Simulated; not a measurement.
# Rb, alloy series

Consider Rb in the bcc (W type) structure (space group Im-3m, No. 229).

Space group Im-3m (No. 229); a = 5.7485 Å, b = 5.7485 Å, c = 5.7485 Å, α = 90.00°, β = 90.00°, γ = 90.00°

| atom | site | symmetry | x | y | z |
|---|---|---|---|---|---|
| Rb | 2a | m-3m | 0.0000 | 0.0000 | 0.0000 |
(The calculation used a cell of 1 atom; values per cell refer to that cell.)

The other end (x = 1) is H in the bcc (W type) structure (space group Im-3m, No. 229): 2.93 Å³/atom, gap zero. This is a hypothetical atomic crystal; real solid hydrogen at low pressure is made of H₂ molecules.

H replaces a fraction x of Rb; each row is one arrangement (x, atoms in the cell, starting space group or random), fully relaxed.

Level of theory: r2SCAN/PAW, no spin-orbit coupling.

Before the change:

The density comes out as 1.49 g/cm³.

Q: The aim is a density between 2.51 g/cm³ and 2.71 g/cm³. Which of these changes reaches it?
A) x(H) = 0.5, 4 atoms, P4/nmm
B) x(H) = 0.5, 4 atoms, P2_1/m
C) x(H) = 0.75, 4 atoms, P4/mmm
D) x(H) = 0.75, 4 atoms, P2/m
E) x(H) = 0.25, 4 atoms, P4/mmm

A: A, x(H) = 0.5, 4 atoms, P4/nmm. It gives 2.65 g/cm³; x(H) = 0.75, 4 atoms, P4/mmm gives 2.24 g/cm³; x(H) = 0.25, 4 atoms, P4/mmm gives 2.05 g/cm³; x(H) = 0.75, 4 atoms, P2/m gives 1.66 g/cm³; x(H) = 0.5, 4 atoms, P2_1/m gives 3.16 g/cm³. Changes not listed may reach it too

Each change is one ordered arrangement in a small cell, which overstates ordering effects compared with a random alloy. Relaxations keep at least the symmetry of their start, so a distortion to a lower symmetry is not found, but they can reach a more symmetric phase. At x(H) = 0.5 the P4/nmm start became RbH in the rock salt structure (Fm-3m), and the P2_1/m start became the denser CsCl-like RbH. At x(H) = 0.75 the P2/m start formed H₂ molecules, while symmetry kept the H atoms apart in the P4/mmm one, a hypothetical structure much higher in energy.
